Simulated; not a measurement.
Starting structure for a slab of composition SnO2 (36 atoms a cell, 9.4 Å from the lowest to the highest atom), built from the crystal SnO2 of space group 136, at the in-plane lattice given.

```xyz
36
Lattice="6.4150 0.0000 0.0000 0.0000 6.7385 0.0000 0.0000 0.0000 29.0000" Properties=species:S:1:pos:R:3 pbc="T T T"
Sn     1.6038     1.6846     9.3075
Sn     0.0000     5.0539     9.3075
O      1.6038     3.7464     9.3075
O      1.6038     6.3613     9.3075
O      0.0000     1.6846     8.0000
O      0.0000     1.6846    10.6149
Sn     1.6253     5.0650    12.6754
Sn    -0.0135     1.6613    12.6477
O      1.5742     0.3522    12.6608
O      1.5997     3.0007    12.6963
O      0.0272     5.0839    11.3967
O      0.0201     5.0630    13.9808
Sn     1.5884     1.6601    16.0165
Sn    -0.0292     5.0301    16.0318
O      1.6018     3.7569    16.0671
O      1.6318     6.3913    16.0725
O      0.0185     1.6918    14.7331
O     -0.0170     1.6589    17.3236
Sn     4.8113     1.6846     9.3075
Sn     3.2075     5.0539     9.3075
O      4.8113     3.7464     9.3075
O      4.8113     6.3613     9.3075
O      3.2075     1.6846     8.0000
O      3.2075     1.6846    10.6149
Sn     4.8134     5.0681    12.7005
Sn     3.2367     1.7141    12.7012
O      4.8264     0.3803    12.6674
O      4.7910     2.9645    12.6467
O      3.1804     5.0344    11.3608
O      3.2117     5.0699    14.0092
Sn     4.8409     1.7136    16.0692
Sn     3.2209     5.0550    16.0347
O      4.7896     3.7181    16.0160
O      4.7850     6.3434    16.0395
O      3.2137     1.7023    14.7646
O      3.2374     1.7130    17.3753
```

These are PBE (plane waves to 420 eV, PAW) values and carry that method's errors.

Model: 36-atom slab, 3x3x1 mesh, Fermi-Dirac 0.025 eV, dipole correction, 12 atoms held, the rest relaxed; started from hand-built positions of the clean slab, free host atoms shaken by 0.03 Å; no spin, no spin-orbit, no U. Held atoms (counted from 1): 1, 2, 3, 4, 5, 6, 19, 20, 21, 22, 23, 24.

**Question.** Which atoms move most when this structure relaxes, how far, and what energy is gained?

**Answer.** the energy falls by 1.38 eV. Moves over a fifth of the largest (Å, atoms counted from 1):

| atom | Δx | Δy | Δz |
|---|---|---|---|
| O33 | 0.02 | 0.08 | 0.29 |
| Sn13 | 0.02 | 0.02 | 0.29 |
| O34 | 0.03 | -0.04 | 0.27 |
| O16 | -0.03 | -0.09 | 0.24 |
| O15 | 0.00 | 0.05 | 0.24 |
| Sn31 | -0.03 | -0.03 | 0.24 |
| O18 | 0.02 | 0.03 | 0.18 |
| O36 | -0.03 | -0.03 | 0.13 |
| Sn8 | 0.01 | 0.02 | 0.10 |
| O17 | -0.02 | -0.01 | 0.09 |
| O28 | 0.02 | 0.05 | 0.06 |
| O35 | -0.01 | -0.02 | 0.06 |

Path of the relaxation:

| step | E − E_final (eV) | largest force component (eV/Å) |
|---|---|---|
| 1 | 1.384 | 3.132 |
| 2 | 0.164 | 1.232 |
| 3 | 0.009 | 0.332 |
| 4 | 0.000 | 0.080 |
| 5 | 0.000 | 0.009 |
